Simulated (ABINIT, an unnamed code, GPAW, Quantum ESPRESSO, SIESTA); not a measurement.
## Code comparison for TiSi2 (Fddd, 6 atoms in the cell)

Self-consistent single point.

```
TiSi2
1.0
    0.00000     4.20892     4.35754
    2.44256     0.00000     4.35754
    2.44256     4.20892     0.00000
Ti Si
2 4
Direct
  0.50000   0.50000   0.50000
  0.75000   0.75000   0.75000
  0.83743   0.16257   0.83743
  0.16257   0.83743   0.16257
  0.41257   0.08743   0.41257
  0.08743   0.41257   0.08743
```

Shared settings, as the unnamed code writes them: kpoints.mp_grid.grid = 2 2 2; scf.occupations.method = gaussian; scf.occupations.width = 0.0147 Ry. Potentials and cutoffs stand in the table.

```tsv
code	model	pressure (GPa)	largest force (eV/Å)	cutoff
SIESTA	GGA PBE, numerical atomic orbitals TZP, PseudoDojo PBE standard norm-conserving potentials (rewritten from UPF to PSML)	-8.08	0.655	grid 400 Ry
Quantum ESPRESSO	PBE, PseudoDojo stringent norm-conserving (PBE) pseudopotentials	-7.89	0.589	85 Ry
ABINIT	PBE, norm-conserving pseudopotentials (PseudoDojo nc-sr-05 PBE standard)	-7.90	0.589	42 Ha
unnamed code	PBE, PAW files	-7.93	0.591	default
GPAW	PBE, GPAW PAW datasets PBE (gpaw-data 1.0.1)	-7.46	0.589	800 eV
```

On the unnamed code's run: spin polarisation is off.

The spread over the programs that give each value: pressure within 0.62 GPa; largest force within 0.066 eV/Å.

SIESTA uses small atom-centred bases, whose incompleteness enters pressures, forces and empty levels differently from a plane-wave cutoff. The unnamed code's pressure is given at a fixed set of plane waves, as the other plane-wave codes print theirs.

On the base mesh (7 7 7) the same programs gave: the unnamed code pressure -6.65 GPa; Quantum ESPRESSO pressure -6.63 GPa; ABINIT pressure -6.63 GPa; GPAW pressure -6.19 GPa; SIESTA pressure -6.92 GPa.

The values differ from the base mesh's, so the mesh still matters here: the table compares the programs at equal settings. The forces in the table come almost wholly from the coarse 2 2 2 mesh: on the base mesh the plane-wave programs give a largest force of only about 0.02 eV/Å.

The starting cell comes from a database of computed structures (which also holds hypothetical and non-ambient phases and stackings), without a prior relaxation at this level. Its lattice was rescaled by a random factor within 2.5 % of one.

Left out of this page: CP2K (on another mesh); Elk and FLEUR (not drawn, or without a comparable value).

Keys are those of the unnamed code.
